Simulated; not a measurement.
System: LiAlO₂ (R-3m, No. 166, 4 atoms in the cell; start mp-8001; a measured phase of this formula has another space group). Method: LDA (PAW).

Run with plane-wave cutoff 520 eV, 14×14×14 k mesh, Fermi–Dirac smearing 0.01 eV, scalar-relativistic PAW data made under PBE.

Cell (relaxed at this level):

AlLiO2 is modelled in the trigonal space group R-3m, hexagonal axes (No. 166), Pearson symbol hR4. Lattice parameters: a = b = 2.7718 Å, c = 13.9399 Å, α = β = 90.00°, γ = 120.00°. Li on 3a sees 6 O at 2.068 Å (octahedral). Al on 3b sees 6 O at 1.894 Å (octahedral). O on 6c is surrounded by 3 Al at 1.894 Å and 3 Li at 2.068 Å (octahedral). (Neighbours: up to the widest gap in distance over summed covalent radii, below 1.35, at either atom; cation-cation and far metal-metal contacts left out.)
(The calculation used a cell of 4 atoms; values per cell refer to that cell.)

Q: Give the computed band gap and smallest direct gap on the k points sampled.

A: 
- band gap: 6.85 eV (indirect)
- smallest direct gap on the k points sampled: 7.00 eV

The result took around 12 core-seconds (rough).

A start named mp-… is a Materials Project structure, which need not be a measured phase.

The program is a first-principles code.
